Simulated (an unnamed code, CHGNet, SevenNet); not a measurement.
**LaC2 (I4/mmm, No. 139): properties by level of theory**

```
level (code)         equilibrium lattice constant a (Å)  lattice parameter c (Å)
-------------------  ----------------------------------  -----------------------
CHGNet 0.3.0                                      3.938                    6.579
CHGNet-r²SCAN                                     3.949                    6.566
SevenNet-0                                        3.952                    6.578
PBE (unnamed code)                                      3.952                    6.575
PBEsol (unnamed code)                                     ___                      ___
PBE-D3(BJ) (unnamed code)                                 ___                      ___
```

Task: Fill in the missing entries.

Result: 
- PBEsol (unnamed code), equilibrium lattice constant a (Å): 3.891
- PBEsol (unnamed code), lattice parameter c (Å): 6.529
- PBE-D3(BJ) (unnamed code), equilibrium lattice constant a (Å): 3.913
- PBE-D3(BJ) (unnamed code), lattice parameter c (Å): 6.541

The unnamed code's density-functional and Hartree–Fock values are scalar-relativistic unless marked +SOC, with PAW data made under PBE.

Static lattice: no zero-point or thermal effects.
